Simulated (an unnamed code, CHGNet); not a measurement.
For fluorite AuAl2, the machine-learned potential CHGNet 0.3.0 (trained on PBE and PBE+U data) gives:

| Property | Value |
|---|---|
| lattice constant a | 6.056 Å |
| formation enthalpy | -0.470 eV/atom |

**Question.** What does PBE0 (unnamed code, PAW) give for the same quantities?

**Answer.** 
- lattice constant a: 6.012 Å (drops by 0.7 %)
- formation enthalpy: -0.464 eV/atom (moves by +0.006 eV/atom)

Changes are worked out from the printed values.

Unless a cell is named, each level is at its own relaxed cell (CHGNet 0.3.0 18.50, PBE0 18.11 Å³/atom).

Levels without +SOC leave out spin–orbit coupling, which shifts energies and cells of such heavy elements.

Caveats: CHGNet 0.3.0 was trained on energies with corrections fitted to measured formation enthalpies, but these corrections don't apply to intermetallics such as AuAl2 or to the elements Al and Au. The unnamed code's density-functional and Hartree–Fock values are scalar-relativistic unless marked +SOC, with PAW data made under PBE.
